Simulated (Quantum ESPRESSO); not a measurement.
Worked example: self-consistent single point of LiF (Fm-3m, 2 atoms in the cell) in Quantum ESPRESSO

Method of the run: LDA (PZ), GBRV 1.5 ultrasoft (LDA) pseudopotentials (plane waves; Quantum ESPRESSO).

Input as run:

```fortran
&CONTROL
  calculation = 'scf'
  prefix = 'pwscf'
  outdir = './tmp'
  pseudo_dir = './'
  tprnfor = .true.
  tstress = .true.
/
&SYSTEM
  ibrav = 0
  nat = 2
  ntyp = 2
  ecutwfc = 40
  ecutrho = 200
  occupations = 'fixed'
  nbnd = 9
/
&ELECTRONS
  conv_thr = 1.0d-10
  mixing_beta = 0.5
/
ATOMIC_SPECIES
Li     6.9400  li_lda_v1.4.uspp.F.UPF
F     18.9984  f_lda_v1.4.uspp.F.UPF
CELL_PARAMETERS {angstrom}
   0.0000000000     1.9961850000     1.9961850000
   1.9961850000     0.0000000000     1.9961850000
   1.9961850000     1.9961850000     0.0000000000
ATOMIC_POSITIONS {bohr}
Li    0.0000000000    0.0000000000    0.0000000000
F     3.7722429441    3.7722429441    3.7722429441
K_POINTS {automatic}
14 14 14  0 0 0
```

Log, with long lists cut:

```
     Message from routine setup:
     using ibrav=0 with symmetry is DISCOURAGED, use correct ibrav instead
     G-vector sticks info
     --------------------
     sticks:   dense  smooth     PW     G-vecs:    dense   smooth      PW
     Sum         385     313    109                 5065     3695     725

     bravais-lattice index     =            0
     lattice parameter (alat)  =       5.3348  a.u.
     unit-cell volume          =     107.3567 (a.u.)^3
     number of atoms/cell      =            2
     number of atomic types    =            2
     number of electrons       =        10.00
     number of Kohn-Sham states=            9
     kinetic-energy cutoff     =      40.0000  Ry
     charge density cutoff     =     200.0000  Ry
     scf convergence threshold =      1.0E-10
     mixing beta               =       0.5000
     number of iterations used =            8  plain     mixing
     Exchange-correlation=  SLA  PZ   NOGX NOGC
                           (   1   1   0   0   0   0   0)

     crystal axes: (cart. coord. in units of alat)
               a(1) = (   0.000000   0.707107   0.707107 )
               a(2) = (   0.707107   0.000000   0.707107 )
               a(3) = (   0.707107   0.707107   0.000000 )

     reciprocal axes: (cart. coord. in units 2 pi/alat)
               b(1) = ( -0.707107  0.707107  0.707107 )
               b(2) = (  0.707107 -0.707107  0.707107 )
               b(3) = (  0.707107  0.707107 -0.707107 )

     ./li_lda_v1.4.uspp.F.UPF
     Pseudo is Ultrasoft, Zval =  3.0
     Using radial grid of  751 points,  5 beta functions with:
     Q(r) pseudized with 10 coefficients,  rinner =    1.150   1.150   1.150

     ./f_lda_v1.4.uspp.F.UPF
     Pseudo is Ultrasoft, Zval =  7.0
     Using radial grid of  799 points,  4 beta functions with:
     Q(r) pseudized with  8 coefficients,  rinner =    0.950   0.950   0.950

     atomic species   valence    mass     pseudopotential
     Li                3.00     6.94000     Li( 1.00)
     F                 7.00    18.99840     F ( 1.00)

     48 Sym. Ops., with inversion, found

   Cartesian axes

     site n.     atom                  positions (alat units)
         1        Li     tau(   1) = (   0.0000000   0.0000000   0.0000000  )
         2        F      tau(   2) = (   0.7071068   0.7071068   0.7071068  )

     number of k points=   104

     Number of k-points >= 100: set verbosity='high' to print them.

     Dense  grid:     5065 G-vectors     FFT dimensions: (  25,  25,  25)

     Smooth grid:     3695 G-vectors     FFT dimensions: (  24,  24,  24)

     Initial potential from superposition of free atoms

     starting charge       9.5492, renormalised to      10.0000

     Self-consistent Calculation

     iteration #  1     ecut=    40.00 Ry     beta= 0.50
     Davidson diagonalization with overlap
     ethr =  1.00E-02,  avg # of iterations =  3.3

     Threshold (ethr) on eigenvalues was too large:
     Diagonalizing with lowered threshold

     Davidson diagonalization with overlap
     ethr =  3.72E-04,  avg # of iterations =  1.5

     total energy              =     -63.13483498 Ry
     estimated scf accuracy    <       0.03848775 Ry

     iteration #  2     ecut=    40.00 Ry     beta= 0.50
     Davidson diagonalization with overlap
     ethr =  3.85E-04,  avg # of iterations =  2.1

     total energy              =     -63.13846521 Ry
     estimated scf accuracy    <       0.00601175 Ry

     iteration #  3     ecut=    40.00 Ry     beta= 0.50
     Davidson diagonalization with overlap
     ethr =  6.01E-05,  avg # of iterations =  1.1

     total energy              =     -63.13874605 Ry
     estimated scf accuracy    <       0.00103654 Ry

   [... 3 blocks of this kind left out ...]

     iteration #  7     ecut=    40.00 Ry     beta= 0.50
     Davidson diagonalization with overlap
     ethr =  6.90E-10,  avg # of iterations =  2.0

     total energy              =     -63.13887532 Ry
     estimated scf accuracy    <          1.4E-09 Ry

     iteration #  8     ecut=    40.00 Ry     beta= 0.50
     Davidson diagonalization with overlap
     ethr =  1.36E-11,  avg # of iterations =  2.6

     End of self-consistent calculation

     Number of k-points >= 100: set verbosity='high' to print the bands.

     highest occupied, lowest unoccupied level (ev):     0.6761    9.7286

!    total energy              =     -63.13887532 Ry
     estimated scf accuracy    <          6.9E-11 Ry

     The total energy is the sum of the following terms:
     one-electron contribution =     -26.35441715 Ry
     hartree contribution      =      17.04710236 Ry
     xc contribution           =     -12.51783998 Ry
     ewald contribution        =     -41.31372055 Ry

     convergence has been achieved in   8 iterations

     Forces acting on atoms (cartesian axes, Ry/au):

     atom    1 type  1   force =     0.00000000    0.00000000    0.00000000
     atom    2 type  2   force =     0.00000000    0.00000000    0.00000000

     Total force =     0.000000     Total SCF correction =     0.000000

          total   stress  (Ry/bohr**3)                   (kbar)     P=      -51.34
  -0.00034900  -0.00000000  -0.00000000          -51.34       -0.00       -0.00
  -0.00000000  -0.00034900  -0.00000000           -0.00      -51.34       -0.00
  -0.00000000  -0.00000000  -0.00034900           -0.00       -0.00      -51.34

   JOB DONE.
```

The run converged in 8 iterations.

The starting cell comes from a database of computed structures (which also holds hypothetical and non-ambient phases and stackings), without a prior relaxation at this level. Its lattice was rescaled by a random factor within 2.5 % of one. With a pressure of about -5 GPa the cell is away from its equilibrium volume at this level.
